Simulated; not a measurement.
F on monolayer 1H MoS2, one in a 3x3 cell, energies for each (79.0 Å²). Energies are against ½ F2(g), without zero-point or thermal terms; each row is named by its start.

Host crystal: monolayer 1H MoS2, with a band gap (PBE, scalar-relativistic without spin-orbit coupling).

Calculation: PBE (plane waves to 420 eV, PAW).

Slab: 28 atoms; k 2x2x1, smearing 0.01 eV, dipole-corrected; 1 atoms held, the rest relaxed; each run with such symmetry as its start has; spin-polarised, no spin-orbit, no U, no dispersion correction.

A negative adsorption energy means that the adsorbate is more stable on the surface than in its reference. Starts that drift may end in the same place. The hollow run kept a mirror plane, which can hold F away from a single S atom, so its end isn't shown to be a minimum. It is also metallic, unlike the other three: its fractional moment goes with partly filled bands and may change on a denser k-mesh. Heights count from the host atoms within 0.3 Å of the top one.

```csv
starting site,E_ads (eV),height (Å),nearest host atom (Å),bonded to,change of the vacuum step (eV),lateral drift (Å),moment (μB)
top S,-0.46,1.81,S 1.85,S,0.59,0.0,1.0
over Mo at depth 1.6 Å,-0.47,1.74,S 1.85,S,0.55,1.7,1.0
hollow S-S-S (F stays close to the surface without a short covalent S-F bond),-0.01,1.68,S 2.35,none within covalent bonding distance,0.88,0.4,0.5
bridge S-S (span 3.2 Å),-0.47,1.74,S 1.85,S,0.54,1.1,1.0
```
